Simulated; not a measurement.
Band offset of AlAs/GaAs (110) on Ge by the potential line-up, from a (110) superlattice of 7 layers of AlAs and 7 of GaAs (both in the zinc blende type), in-plane lattice that of Ge; the cell holds Al7As14Ga7; the substrate's cell, relaxed on its own mesh, departs from cubic by 0.3 %. Offsets are the edge of GaAs less that of AlAs.

Levels used, each named beside its values: PBE (plane waves to 420 eV, PAW); HSE06 (plane waves to 420 eV, PAW). Geometries and values that name no level are of the first. Scalar-relativistic, without spin–orbit coupling; PBE gaps are too small against experiment. Its k-point mesh 8×6×1, Fermi–Dirac width 0.01 eV. HSE06 ran on meshes of its own (5×4×5); its edges and gaps are taken over the mesh and over extra points off it, mostly where PBE has its edges.

| quantity (eV) | AlAs | GaAs |
|---|---|---|
| valence edge over the bulk's mean potential (HSE06) | 0.601 | 1.178 |
| conduction edge over the same (HSE06) | 2.706 | 2.142 |

In the superlattice the mean electrostatic potential energy in GaAs lies -0.110 eV against that in AlAs (PBE).

Problem. Work out the offsets and the type of alignment.

Solution. Valence: 1.178 − (0.601) + (-0.110) = +0.47 eV. Conduction: 2.142 − (2.706) + (-0.110) = -0.67 eV. The junction is type I (straddling).
